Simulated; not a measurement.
zinc blende BeTe, (001) cell, strained to ZnSe -2.0% (held in plane at the lattice of ZnSe strained by -2 %): strain -0.80 and -0.80 % in plane, +0.59 % along the normal after relaxing.

```xyz
4
Lattice="3.9729 0.0000 0.0000 0.0000 3.9729 0.0000 0.0000 0.0000 5.6974" Properties=species:S:1:pos:R:3 pbc="T T T"
Be     0.0000     0.0000     0.0000
Te     1.9864     0.0000     1.4243
Be     1.9864     1.9864     2.8487
Te     0.0000     1.9864     4.2730
```

Levels used, each named beside its values: PBE (plane waves to 420 eV, PAW); r2SCAN (plane waves to 500 eV, PAW); PBE with spin-orbit coupling (plane waves to 420 eV, PAW); HSE06 (plane waves to 420 eV, PAW); HSE06 with spin-orbit coupling (plane waves to 420 eV, PAW). Geometries and values that name no level are of the first. Values not marked SOC have no spin–orbit coupling. Its k-point mesh 8×8×6, Fermi–Dirac width 0.01 eV. HSE06 ran on meshes of its own (5×5×4, 4×4×3); its edges and gaps are taken over the mesh and over extra points off it, mostly where PBE has its edges.

All levels ran on one geometry.

```json
[
 {"level": "PBE", "mesh": "8×8×6", "gap (eV)": "1.95", "valence edge over the mean potential (eV)": "1.03", "conduction edge (eV)": "2.98"},
 {"level": "r2SCAN", "mesh": "8×8×6", "gap (eV)": "2.30", "valence edge over the mean potential (eV)": "0.87", "conduction edge (eV)": "3.17"},
 {"level": "HSE06", "mesh": "5×5×4", "gap (eV)": "?", "valence edge over the mean potential (eV)": "?", "conduction edge (eV)": "?"},
 {"level": "PBE+SOC", "mesh": "8×8×6", "gap (eV)": "1.66", "valence edge over the mean potential (eV)": "1.32", "conduction edge (eV)": "2.98"},
 {"level": "HSE06+SOC", "mesh": "4×4×3", "gap (eV)": "?", "valence edge over the mean potential (eV)": "?", "conduction edge (eV)": "?"}
]
```

Question: What belongs in the gaps?

Answer: 
- HSE06, gap (eV): 2.62
- HSE06, valence edge over the mean potential (eV): 0.58
- HSE06, conduction edge (eV): 3.20
- HSE06+SOC, gap (eV): 2.31
- HSE06+SOC, valence edge over the mean potential (eV): 0.89
- HSE06+SOC, conduction edge (eV): 3.20
